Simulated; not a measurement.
Defect: interstitial Cu in chalcopyrite CuInS2, charge state +1. All values below come from PBE, PAW (plane waves to 420 eV).

Settings: 64 host sites, the relaxed PBE lattice, one k-point at (0.250, 0.250, 0.250), smearing 0.05 eV, spin-restricted, no image-charge correction. No zero-point or tunnelling terms. PBE gaps are too small, and in this host the defect's levels may merge with the bands. The charge state is imposed; whether it is stable for some Fermi level was not computed. Sites that were not tried may lie lower.

Barriers: single points on a 2×2×2 k-point mesh shifted by half a step at the bands' geometries.

The step: a concerted move, in which Cu travels most. Atoms about the jump, Cartesian Å from the middle of the jump, before and after:

```
atom     x0     y0     z0     x1     y1     z1
----  -----  -----  -----  -----  -----  -----
Cu1   -0.32  -0.02  -0.96   0.32   0.02   0.96
S2    -0.32  -1.80   0.26   0.20  -1.79  -0.22
S3    -2.89   1.03  -0.03  -2.93   1.01  -0.03
Cu4   -1.54  -0.15   1.42  -1.99   0.07   1.76
Cu5    1.97   0.05  -1.74   1.43  -0.17  -1.41
S6    -0.23   1.14   2.80  -0.15   1.18   2.80
In7   -1.52   2.70  -1.35  -1.44   2.55  -1.38
S8     0.04   1.19  -2.77   0.12   1.16  -2.78
In9    1.34   2.56   1.42   1.42   2.71   1.40
S10    2.83   1.03   0.06   2.76   1.03   0.04
In11  -1.54  -3.19  -1.43  -1.54  -3.12  -1.47
S12   -0.04   4.15   0.03  -0.06   4.15  -0.01
```

Problem. Where do these atoms stand at the saddle point, and how high is it?

Solution. 
```tsv
atom	x	y	z
Cu1	-0.61	0.29	0.21
S2	0.14	-1.74	-0.17
S3	-2.82	0.96	-0.02
Cu4	-2.06	0.12	2.09
Cu5	1.35	-0.18	-1.43
S6	-0.14	1.14	2.75
In7	-1.39	2.62	-1.43
S8	0.13	1.17	-2.85
In9	1.41	2.61	1.35
S10	2.76	0.99	-0.01
In11	-1.47	-3.15	-1.48
S12	-0.03	4.16	0.00
```
It lies 0.15 eV above the start and 0.15 eV above the end. The saddle point's order was not checked.
